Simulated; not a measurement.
Method: r2SCAN+rVV10/PAW, scalar-relativistic without spin-orbit coupling.

One of the cells below gave these results:

- Pressure: 0.66 GPa (mean of the three normal stresses; the cells are black phosphorus under different strains, so the stress is not hydrostatic)

Cell A:

```yaml
crystal:
  lattice:
    - [1.65108, -5.34538, 0.00000]
    - [1.65108, 5.34538, 0.00000]
    - [0.00000, 0.00000, 4.37956]
  atoms:
    - { symbol: P, position: [0.40034, 0.59966, 0.58220] }
    - { symbol: P, position: [0.59966, 0.40034, 0.41780] }
    - { symbol: P, position: [0.90034, 0.09966, 0.91780] }
    - { symbol: P, position: [0.09966, 0.90034, 0.08220] }
```

Cell B:

```yaml
crystal:
  lattice:
    - [3.21499, 0.00000, 0.00000]
    - [1.60749, 5.20426, 0.00000]
    - [0.00000, 0.00000, 4.54009]
  atoms:
    - { symbol: P, position: [0.39861, 0.20278, 0.58607] }
    - { symbol: P, position: [0.60139, 0.79722, 0.41393] }
    - { symbol: P, position: [0.89861, 0.20278, 0.91393] }
    - { symbol: P, position: [0.10139, 0.79722, 0.08607] }
```

Cell C:

```yaml
crystal:
  lattice:
    - [3.18725, 0.00000, 0.00000]
    - [1.59362, 5.15936, 0.00000]
    - [0.00000, 0.00000, 4.56191]
  atoms:
    - { symbol: P, position: [0.39784, 0.20431, 0.58631] }
    - { symbol: P, position: [0.60216, 0.79569, 0.41369] }
    - { symbol: P, position: [0.89784, 0.20431, 0.91369] }
    - { symbol: P, position: [0.10216, 0.79569, 0.08631] }
```

Question: Which cell is it?

Answer: Cell A, P (space group Cmce, No. 64). The others: cell B has pressure 2.4 GPa; cell C has pressure 3.3 GPa.

Relaxations keep the symmetry of their start, so a distortion to a lower symmetry or another phase is not found.
